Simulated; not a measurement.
A structure of PtS2 on PtS2 on PtS2 on PtS2 (PtS2 octahedral (1T); facing S atop S, which symmetry holds and which is mostly a maximum against sliding) off equilibrium:

```
CELL_PARAMETERS angstrom
      3.54132     0.00000     0.00000
     -1.77066     3.06688     0.00000
      0.00000     0.00000    37.14000
ATOMIC_POSITIONS crystal
  S  0.66667 0.33333 0.24233
  Pt 0.00000 0.00000 0.27544
  S  0.33333 0.66667 0.30856
  S  0.33333 0.66667 0.39203
  Pt 0.00000 0.00000 0.42515
  S  0.66667 0.33333 0.45827
  S  0.66667 0.33333 0.54173
  Pt 0.00000 0.00000 0.57485
  S  0.33333 0.66667 0.60797
  S  0.33333 0.66667 0.69144
  Pt 0.00000 0.00000 0.72456
  S  0.66667 0.33333 0.75767
```

Method: PBE+D3(BJ) (plane waves to 420 eV, PAW). No spin–orbit coupling. Its k-point mesh 9×9×1, Fermi–Dirac width 0.01 eV. A dipole correction is on.

Task: What forces act on the atoms (eV/Å, in the order given)?

Result: 
```tsv
atom	Fx	Fy	Fz
S1	0.000	0.000	-0.166
Pt2	0.000	0.000	0.003
S3	0.000	0.000	-0.190
S4	0.000	0.000	0.177
Pt5	0.000	0.000	0.004
S6	0.000	0.000	-0.171
S7	0.000	0.000	0.171
Pt8	0.000	0.000	-0.004
S9	0.000	0.000	-0.177
S10	0.000	0.000	0.190
Pt11	0.000	0.000	-0.003
S12	0.000	0.000	0.166
```
